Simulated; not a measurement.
**V$_{4}$GaS$_{8}$ (space group F-43m, No. 216)**

Space group F-43m (No. 216); a = 9.5084 Å, b = 9.5084 Å, c = 9.5084 Å, α = 90.00°, β = 90.00°, γ = 90.00°

```
atom  site  symmetry       x       y       z
----  ----  --------  ------  ------  ------
V      16e       .3m  0.3961  0.3961  0.3961
Ga      4a      -43m  0.0000  0.0000  0.0000
S      16e       .3m  0.1376  0.1376  0.1376
S      16e       .3m  0.6305  0.6305  0.6305
```
(The calculation used a cell of 13 atoms; values per cell refer to that cell.)

Level of theory: PBEsol/PAW, no SOC. Settings: 7×7×7 k-points, 0.05 eV Fermi–Dirac smearing.

```yaml
volume_per_atom: 16.53 Å³
density: 4.10 g/cm³
band_gap: zero
total_energy: -1721.273 eV/atom (σ→0; compares only within this code and set-up)
```

Whether these cells are dynamically stable was not tested. Starting moments died away, wholly or in part, for the base; another magnetic solution may exist. All final runs are without spin polarisation. An odd electron count without spin: V4GaS8.
